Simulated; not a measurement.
The parent structure is TaS$_{2}$ in the CdI2 type structure (space group P-3m1, No. 164; a = 3.275 Å, c = 5.588 Å; layered, stacked along the Cartesian z axis).

Structures relaxed with PBEsol-D3(BJ) (PAW; 420 eV plane waves; no spin-orbit coupling).

Base:

Simulated powder pattern, Co Kα, λ = 1.79026 Å (kinematic, ideal powder, no thermal factors, no anomalous dispersion; the 10 strongest lines at most, above 2 %, up to 2θ = 90°):

| 2θ (°) | I/Imax (%) | hkl |
|---|---|---|
| 18.44 | 88 | (001) |
| 36.80 | 39 | (100) |
| 37.37 | 8.0 | (002) |
| 41.46 | 100 | (011) |
| 53.46 | 58 | (102) |
| 57.45 | 7.9 | (003) |
| 66.28 | 21 | (110) |
| 69.46 | 18 | (111) |
| 70.20 | 18 | (103) |
| 81.28 | 16 | (201) |

Modification: Si replaces 75.0 % of the S, ordered in a cell of 12 atoms (starting symmetry C2/m) and fully relaxed.

Starting cell:

```yaml
crystal:
  lattice:
    - [0.00000, -5.44238, 0.00000]
    - [-3.14216, 0.00000, 5.36160]
    - [-3.14216, 0.00000, -5.36160]
  atoms:
    - { symbol: Ta, position: [0.00000, 0.00000, 0.00000] }
    - { symbol: Ta, position: [0.00000, 0.50000, 0.50000] }
    - { symbol: Ta, position: [0.50000, 0.75000, 0.75000] }
    - { symbol: Ta, position: [0.50000, 0.25000, 0.25000] }
    - { symbol: Si, position: [0.66667, 0.13872, 0.86128] }
    - { symbol: S, position: [0.66667, 0.63872, 0.36128] }
    - { symbol: Si, position: [0.16667, 0.88872, 0.61128] }
    - { symbol: Si, position: [0.16667, 0.38872, 0.11128] }
    - { symbol: Si, position: [0.83333, 0.11128, 0.38872] }
    - { symbol: Si, position: [0.83333, 0.61128, 0.88872] }
    - { symbol: S, position: [0.33333, 0.86128, 0.13872] }
    - { symbol: Si, position: [0.33333, 0.36128, 0.63872] }
```

Problem. Where do the lines fall after the change?

Solution. 
Simulated powder pattern, Co Kα, λ = 1.79026 Å (kinematic, ideal powder, no thermal factors, no anomalous dispersion; the 10 strongest lines at most, above 2 %, up to 2θ = 90°):

| 2θ (°) | d (Å) | I/Imax (%) | hkl |
|---|---|---|---|
| 17.69 | 5.821 | 100 | (200) |
| 35.83 | 2.910 | 17 | (400) |
| 39.41 | 2.655 | 31 | (021) |
| 42.18 | 2.488 | 13 | (002) |
| 43.22 | 2.431 | 24 | (2 2 -1) |
| 43.78 | 2.401 | 54 | (221) |
| 45.53 | 2.313 | 26 | (2 0 -2) |
| 53.82 | 1.978 | 30 | (4 2 -1) |
| 54.78 | 1.946 | 12 | (421) |
| 54.95 | 1.940 | 14 | (600) |

The indices refer to each structure's own conventional cell; one index is shown for lines that coincide. The space group is now C2/m (No. 12).

These are small ordered cells, not random alloys; other orderings at the same x differ. Whether these cells are dynamically stable was not tested. All final runs are without spin polarisation. An odd electron count without spin: TaS2. Under x(Si) = 0.75, 12 atoms, C2/m the cell changed shape so far that it is another structure.
